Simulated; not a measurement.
This concerns the energy of one form of Na over another. The value is E(A) − E(B), in meV per atom.

A: Na (diamond, Fd-3m), 2 atoms in the cell; this is a structure built by hand that this text hasn't matched to a measured one, k-point mesh 14×14×14 on the run's own vectors.
```
CELL_PARAMETERS angstrom
      0.00000     3.79310     3.79310
      3.79310     0.00000     3.79310
      3.79310     3.79310     0.00000
ATOMIC_POSITIONS crystal
  Na 0.00000 0.00000 0.00000
  Na 0.25000 0.25000 0.25000
```

B: Na (bcc, Im-3m), 1 atom in the cell, k-point mesh 20×20×20 on the run's own vectors.
```xyz
1
Lattice="-2.0991 2.0991 2.0991 2.0991 -2.0991 2.0991 2.0991 2.0991 -2.0991" Properties=species:S:1:pos:R:3 pbc="T T T"
Na     0.0000     0.0000     0.0000
```

Computed with an electronic-structure code (plane waves, PAW), the program's default PAW set, cutoff 420 eV, 500 eV for r2SCAN. The structures are at rest with PBE; other levels are single points on them. Neutral cells; Fermi-Dirac smearing of at most 0.10 eV in the solids, energies taken to zero width. The lattices are those relaxed with PBE, so at other levels the solids can be strained, which adds to the spread. A dispersion term (D3(BJ), or D4 for r2SCAN) was computed beside these levels and is taken off wherever the name lacks it. No zero-point or thermal terms. No phonons were computed, so the higher form may be unstable once its symmetry is let go.

### Question
Give the value at the level PBE.

### Answer
338 meV/atom for A less B, so Na (bcc, Im-3m) (B) lies lower.

### Question
What do the other levels give, and how wide is the spread?

### Answer
```csv
Level,value (meV/atom),less PBE
r2SCAN,388,50
```

The levels shown span 50 meV/atom, from PBE (338) to r2SCAN (388).

The program is a first-principles code.
